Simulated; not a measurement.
**A computed series for CsPbCl3: response to strain**

Consider CsPbCl$_{3}$ in the cubic perovskite structure (space group Pm-3m, No. 221).

```
CsPbCl3
1.0
    5.73561     0.00000     0.00000
    0.00000     5.73561     0.00000
    0.00000     0.00000     5.73561
Cs Pb Cl
1 1 3
Cartesian
  0.00000   0.00000   0.00000
  2.86780   2.86780   2.86780
  2.86780   0.00000   2.86780
  0.00000   2.86780   2.86780
  2.86780   2.86780   0.00000
```

Cartesian axes are those of the cell as printed.

Strains are applied to the cell and any free atomic positions relax; under biaxial strain the out-of-plane vector relaxes too.

All numbers come from PBE, no SOC.

```csv
"biaxial strain, plane normal [111], relaxed out of plane (%)",band gap (eV)
-2.5,2.08
-2,2.10
-1.5,?
-1,2.16
-0.5,2.18
0,2.21
```

**Question.** Fit E_g = E₀ + Dε (ε in %) to the rows shown and predict the withheld row.

**Answer.** Least squares on the printed values gives E₀ = 2.21 eV, D = 52.6 meV per % of strain (largest residual 0.00 eV); this predicts 2.13 eV, and the run gives 2.13 eV, in agreement.

With Pb present, leaving out spin-orbit coupling can change the band edges. Stability against distortions was not tested. Many cubic perovskites are stable only at high temperature; tilts and polar distortions were not tested. This is not the structure that CsPbCl3 has at room temperature and ambient pressure.
